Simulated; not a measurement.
A self-consistent single point of LaMg6Mo (Amm2, 8 atoms in the cell) with the unnamed code.

Method of the run: LDA (PW92) with spin-orbit coupling, PAW files made with PBE (plane waves; the unnamed code).

```xyz
8
Lattice="4.9891 0.0000 0.0000 0.0000 3.2451 5.7849 0.0000 -3.2451 5.7849" Properties=species:S:1:pos:R:3 pbc="T T T"
La     0.0000     0.0000     9.2670
Mg     0.0000    -1.5641     6.6234
Mg     0.0000     1.5641     6.6234
Mg     0.0000     0.0000     3.8786
Mg     2.4946    -1.5452     4.9518
Mg     2.4946     1.5452     4.9518
Mg     2.4946     0.0000     1.9845
Mo     2.4946     0.0000     7.9988
```

Reference input (self-consistent single point, DFT, LDA (PW92), plane waves, PAW files made with PBE): kpoints.mp_grid.grid = 4 3 3; hamiltonian.xc = lda; hamiltonian.pseudopotentials = {kind: paw} (the program's default PAW files); scf.occupations.method = gaussian; scf.occupations.width = 0.05 eV. This run's input differs from it in these lines:

Unnamed-code input:
```diff
@@ -18,3 +18,6 @@
   xc: lda
-  pseudopotentials: { paw: { folder: ./paw }, kind: paw }
+  pseudopotentials: { paw: { folder: ./paw }, kind: paw_fr }
+magnetization:
+  noncollinear: true
+  spin_orbit: true
 scf:
```

Log, with long lists cut:

```
SCF iter   1: F=—  HF=-22343.434382 eV  |F-HF|=—  |Δ(HF+E_count)|=         —  Δρ=1.28e-1  dr2=9.48e1  dr2_m=0.00e0 (ungated)  ethr=3.10e-3  |M|=0.00e0 ∫|m|=0.00e0 μB  |m|>n=0.0e0 m-floor=0.0e0 τ_xc=0.0e0  β_m=0.30  ⟨swp⟩=10.0  Hψ=6164  notcnv=0
all-band conjugate gradients solve this SCF's bands
preconditioner: auto → Kerker (q_TF=auto, 2.392 Å⁻¹)
spin=Noncollinear: Kerker preconditioning applied to the charge; magnetization (m_x, m_y, m_z) channels mix plain (no charge-response kernel on spin).
   [... lines left out ...]
SCF iter  10: F=—  HF=-22333.185510 eV  |F-HF|=—  |Δ(HF+E_count)|=   4.69e-5  Δρ=6.52e-6  dr2=1.78e-7  dr2_m=0.00e0 (ungated)  ethr=3.24e-8  |M|=0.00e0 ∫|m|=0.00e0 μB  |m|>n=0.0e0 m-floor=0.0e0 τ_xc=0.0e0  β_m=0.95  ⟨swp⟩=2.0  Hψ=1595  notcnv=0  defer=110
SCF iter  11: F=-22333.185510 eV  HF=-22333.185510 eV  |F-HF|=4.91e-9  |Δ(HF+E_count)|=   3.05e-8  Δρ=2.07e-6  dr2=9.47e-9  dr2_m=0.00e0 (ungated)  ethr=1.18e-10  |M|=0.00e0 ∫|m|=0.00e0 μB  |m|>n=0.0e0 m-floor=0.0e0 τ_xc=0.0e0  ⟨swp⟩=17.4  Hψ=6690  notcnv=0
SCF 1 converged in 11 iterations: F = -22333.185510 eV  dr2 = 9.47e-9
Magnetization: |M| = 0.0000 μB,  M = (+0.0000, +0.0000, +0.0000) μB
Absolute magnetization: 0.0000 μB (∫|m|)
  site 0: m = (+0.0000, +0.0000, +0.0000) μB, |m| = 0.0000 μB  (R = 1.15 Å)
  site 1: m = (+0.0000, +0.0000, +0.0000) μB, |m| = 0.0000 μB  (R = 1.24 Å)
  site 2: m = (+0.0000, +0.0000, +0.0000) μB, |m| = 0.0000 μB  (R = 1.24 Å)
  site 3: m = (+0.0000, +0.0000, +0.0000) μB, |m| = 0.0000 μB  (R = 1.29 Å)
  site 4: m = (+0.0000, +0.0000, +0.0000) μB, |m| = 0.0000 μB  (R = 1.24 Å)
  site 5: m = (+0.0000, +0.0000, +0.0000) μB, |m| = 0.0000 μB  (R = 1.24 Å)
  site 6: m = (+0.0000, +0.0000, +0.0000) μB, |m| = 0.0000 μB  (R = 1.29 Å)
  site 7: m = (+0.0000, +0.0000, +0.0000) μB, |m| = 0.0000 μB  (R = 1.15 Å)
Free energy (F): -22333.185510 eV
   [... lines left out ...]
Fermi energy:    7.634020 eV
   [... lines left out ...]
  atom   8  Mo     0.00000000     0.00000000     0.10389388
--- Stress (GPa, compression-positive) ---
       -4.931122       0.000000       0.000000
        0.000000      -3.761093       0.000000
        0.000000       0.000000      -3.341611
  P = ⅓ Tr σ = -4.0113 GPa (-40.113 kbar)
  The stress holds the Pulay correction. Without it, at fixed plane waves, as pw.x and ABINIT print it: P = -4.0243 GPa
```

The run converged in 11 iterations. No starting moments were set, and the run then holds the magnetization at zero, so the zero moments in the log don't show that the ground state is non-magnetic. Against the reference run the pressure moves little (-4.02 to -4.01 GPa) and the largest force goes from 0.196 to 0.189 eV/Å.

The starting cell comes from a database of computed structures (which also holds hypothetical and non-ambient phases and stackings), without a prior relaxation at this level. Its lattice was rescaled by a random factor within 2.5 % of one. With a pressure of about -4 GPa the cell is away from its equilibrium volume at this level. The unnamed code's pressure includes its estimate of the finite-basis (Pulay) stress.

Cost on one core of a shared machine: roughly 60 s.
